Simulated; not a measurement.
Start from InSb in the zinc blende structure (space group F-43m, No. 216; a = 6.635 Å). Axes: x, y, z lie along the cube axes.

Method: Kohn–Sham DFT with the PBE functional, run with PAW and 420 eV plane waves, without spin-orbit coupling.

Before the change:

- Pressure: 0.0 GPa
- Volume per atom: 36.51 Å³

The change: biaxial strain +0.83 %, plane normal [111], relaxed out of plane (Cartesian); in-plane vectors clamped, the third vector and the atoms free.

**Question.** How does this affect the pressure, volume per atom and energy relative to the base?

**Answer.** The pressure (mean of the normal stresses, compression positive) goes from zero to -0.4 GPa; the volume per atom goes up by 0.44 Å³ (36.51 Å³ → 36.95 Å³); the energy grows by 1.2 meV/atom.

Whether these cells are dynamically stable was not tested. The final runs are not spin-polarised. Gaps under 0.05 eV, about the width of the smearing, are given as zero.
